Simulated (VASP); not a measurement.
# InAs: stress against strain

InAs (zinc blende, F-43m, 27.434 Å³/atom and stress up to 0.01 GPa in the relaxed cell, cube axes along x, y and z) under a strain ε along a cube axis (axis z), the other axes held. LDA in VASP (plane waves, PAW), 480 eV, 10×10×10 Γ-centred mesh, Methfessel-Paxton smearing 0.10 eV; ions are relaxed, or left where forces stay under 0.02 eV/Å, within the symmetry of each cell. Stress is positive for a compressed cell.

Here s stands for strain and y for stress zz.

```
strain (%)  stress zz (GPa)
----------  ---------------
-3.00                     ?
-1.50                  1.27
-1.00                  0.84
-0.50                  0.41
0.00                  -0.01
0.50                  -0.43
1.00                  -0.84
1.50                  -1.25
```

Fit y against s with a straight line, and predict the withheld value at s = -3.00.

Means: s 0, y -0.001. About the means, the sum of products is -5.8800 and the sum of squares of s is 7.0000; the slope is their ratio. Least squares gives y = -0.001 - 0.8400·s. Residuals (row less fit): 0.011, 0.001, -0.009, -0.009, -0.009, 0.001, 0.011; standard error 0.010 (degrees of freedom: 5). The slope gives the elastic constant C11 = 84.0 ± 0.4 GPa (± standard error of the fit, which holds the terms cut off). At the withheld row, y = -0.001 - 0.8400 × (-3.0) = 2.519 GPa. The calculation gives 2.60 GPa, 0.081 GPa above the prediction (2.1 % of the range of y in the table). The row lies outside the fitted rows, so this is an extrapolation. From the scatter of the fitted rows alone, a prediction at this place has a standard error of 0.015 GPa, so the miss is 5.4 times that.

A polynomial of degree 2 through the 12 other runs of the series gives 2.60 there, so most of the miss is curvature that the fit leaves out. This level leaves no gap over 0.05 eV at strain -1.00, -0.50, 0.00, 0.50, 1.00, 1.50 %. Rows are the converged runs of the series near zero and its far end, less any whose ions stayed unrelaxed beside relaxed ones; series whose fitted rows scatter by over a few per cent of the range, as at a crossing or softening among them, aren't shown in this form. Most that stay on the fit to the last digits aren't either.
